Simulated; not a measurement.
CaS (Fm-3m), PBEsol, rigid bands: band gap 2.16 eV, N_c = 2.59e19 cm⁻³ and N_v = 5.36e19 cm⁻³ at 300 K, conductivity masses of 0.408 mₑ (electrons) and 0.803 mₑ (holes). Take k_BT = 0.02585 eV.

**Question.** Find the intrinsic carrier density and the intrinsic Fermi level.

**Answer.** n_i = √(N_c N_v) exp(−E_g/2k_BT) = 3.73e19 × exp(−41.78) = 2.7e1 cm⁻³. The level lies (k_BT/2) ln(N_v/N_c) = 9 meV from mid-gap (positive towards the conduction band). Each 0.1 eV added to the gap lowers n_i by a factor of 6.9.

**Question.** A film of it is 2 nm thick. Estimate the confinement energies in an infinite well.

**Answer.** ħ²π²/(2m t²) = 0.376 eV·nm²/(m/mₑ × t²) gives 230 meV for electrons and 117 meV for holes, so the gap would widen to about 2.51 eV. Finite barriers and nonparabolic bands lower this, and with several valleys or bands the heaviest mass along the normal sets the lowest level, not this average.

**Question.** What thermal injection velocity √(2k_BT/πm) limits a ballistic channel?

**Answer.** 8.42e6 cm/s for electrons and 6.00e6 cm/s for holes, a ratio of √(m_h/m_e) = 1.40, for dilute carriers.

Rigid, parabolic bands with the computed gap; masses take one relaxation time for all states. Spin-orbit coupling is left out; where it splits the top of the valence band, N_v and the p-type Seebeck coefficient come out somewhat high without it.
